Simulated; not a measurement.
Worked calculations on one periodic cell of amorphous Si₃₀N₄₂Ca₃: Si30N42Ca3, 75 atoms, volume 869.1 Å³, made by a melt-quench on the CHGNet potential and relaxed with DFT. N atoms were pushed apart under 1.9 Å during the dynamics, to hinder bonds among them. It is a model cell: composition and starting density were chosen by hand, and all elements were melted together. Cycles of charging were run to anneal it. Calculation: PBE, scalar-relativistic without spin-orbit coupling (plane waves to 420 eV, PAW). Sampling: a 2×2×2 Γ-centred mesh; Fermi-Dirac width 0.02 eV; no spin polarisation. Its volume was relaxed, its shape was free, and it stands at a mean pressure of 0.1 GPa with stress components up to 0.2 GPa; the relaxation ran on the zone centre alone. Its density went from a set 3.00 to 2.96 g/cm³. The cell is small and was quenched far faster than a real film, so it is one sample of the glass.

Four energies for an added electron at PBE on the zone centre alone (charged cells in a uniform background, spin-polarised): neutral at the neutral geometry -40716.799 eV; charged at the neutral geometry -40706.613 eV; charged and relaxed -40706.828 eV; neutral at the charged geometry -40715.592 eV.

Find the two relaxation energies and their sum, the reorganisation energy.

On charging: -40706.613 − (-40706.828) = 0.215 eV. On discharging: -40715.592 − (-40716.799) = 1.207 eV. The sum is 1.422 eV. The carrier's level spreads over 5 of the 75 atoms' worth, so it counts as localised, most on one Si atom with neighbours N 1.67 Å, N 1.75 Å, N 1.80 Å, N 1.88 Å (neutral geometry). The values are uncorrected: the image energy of a point charge in this cell, 2.84 × 14.40 / (2 × 9.5) = 2.1 eV before screening, is screened by electrons alone at the fixed geometry and by ions too after relaxing, and the carrier can be spread before it relaxes, so each term can be off by up to that value times 1/ε∞, some tenths of an eV. PBE's self-interaction favours spread-out carriers, so a hybrid can localise more.

Four energies for a hole at PBE on the zone centre alone (charged cells in a uniform background, spin-polarised): neutral at the neutral geometry -40716.799 eV; charged at the neutral geometry -40724.162 eV; charged and relaxed -40724.267 eV; neutral at the charged geometry -40716.646 eV.

Find the two relaxation energies and their sum, the reorganisation energy.

On charging: -40724.162 − (-40724.267) = 0.105 eV. On discharging: -40716.646 − (-40716.799) = 0.153 eV. The sum is 0.258 eV. The carrier's level spreads over 11 of the 75 atoms' worth, so it counts as partly localised, most on one N atom with neighbours Si 1.64 Å, Si 1.69 Å, Ca 2.37 Å (neutral geometry). The values are uncorrected: the image energy of a point charge in this cell, 2.84 × 14.40 / (2 × 9.5) = 2.1 eV before screening, is screened by electrons alone at the fixed geometry and by ions too after relaxing, and the carrier can be spread before it relaxes, so each term can be off by up to that value times 1/ε∞, some tenths of an eV. PBE's self-interaction favours spread-out carriers, so a hybrid can localise more.
